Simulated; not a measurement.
A 65-atom cell of H interstitial started at a bond centre in zinc-blende BAs, charge −1, off equilibrium (a step of a relaxation). The numbers are results of PBE, PAW (plane waves to 420 eV), not measurements. 2×2×2 shifted k-points, no spin polarisation. The relaxation began from the geometry relaxed at the charge before, with small random moves. Other starts of this defect can end lower.

```
65
Lattice="9.619 0.000 0.000 0.000 0.000 -9.619 0.000 9.619 0.000" Properties=species:S:1:pos:R:3 pbc="T T T"
B     -0.192     0.198     0.192
B     -0.003     2.400    -2.394
B      2.393     2.402     0.003
B      2.470     0.001    -2.472
As     1.205     3.605    -1.204
As     1.205     1.201    -3.602
As     3.597     1.199    -1.204
As     3.612     3.598    -3.611
B      0.003     4.819    -0.005
B      0.003     7.148    -2.470
B      2.473     7.149    -0.007
B      2.411     4.800    -2.413
As     1.588     8.031    -1.591
As     1.202     5.976    -3.647
As     3.647     5.972    -1.204
As     3.647     8.421    -3.647
B      0.002     0.000    -4.806
B      0.004     2.432    -7.189
B      2.404     2.401    -4.814
B      2.394     0.009    -7.226
As     1.206     3.610    -6.015
As     1.178     1.250    -8.378
As     3.609     1.197    -6.016
As     3.611     3.605    -8.425
B      0.005     4.784    -4.838
B     -0.001     7.229    -7.223
B      2.412     7.212    -4.821
B      2.403     4.813    -7.224
As     1.208     8.419    -6.017
As     1.205     6.024    -8.426
As     3.610     6.014    -6.026
As     3.599     8.413    -8.424
B      4.806     0.001    -0.003
B      4.812     2.398    -2.401
B      7.192     2.432    -0.004
B      7.225     0.005    -2.396
As     6.016     3.608    -1.207
As     6.016     1.196    -3.607
As     8.377     1.246    -1.180
As     8.424     3.604    -3.610
B      4.839     4.784    -0.006
B      4.820     7.209    -2.412
B      7.223     7.230     0.002
B      7.222     4.810    -2.405
As     6.016     8.417    -1.208
As     6.024     6.012    -3.612
As     8.420     6.022    -1.208
As     8.426     8.414    -3.598
B      4.838    -0.002    -4.840
B      4.801     2.407    -7.214
B      7.215     2.404    -4.801
B      7.191    -0.003    -7.191
As     6.014     3.607    -6.014
As     6.005     1.208    -8.413
As     8.414     1.206    -6.005
As     8.418     3.618    -8.416
B      4.811     4.812    -4.814
B      4.813     7.220    -7.223
B      7.226     7.219    -4.813
B      7.215     4.819    -7.216
As     6.015     8.415    -6.014
As     6.016     6.013    -8.425
As     8.426     6.011    -6.020
As     8.379     8.447    -8.379
H      0.506     9.117    -0.502
```

Q: Which atoms (counted from 1) feel the largest forces, and how much energy is released by the end of this relaxation?

A: 
```
atom     Fx     Fy     Fz  size (eV/Å)
----  -----  -----  -----  -----------
B1     0.32  -0.31  -0.32         0.55
H65   -0.23   0.24   0.22         0.40
As13   0.13  -0.06  -0.09         0.17
B11   -0.09   0.07   0.12         0.16
```
Relaxation lowers the energy by 0.021 eV.
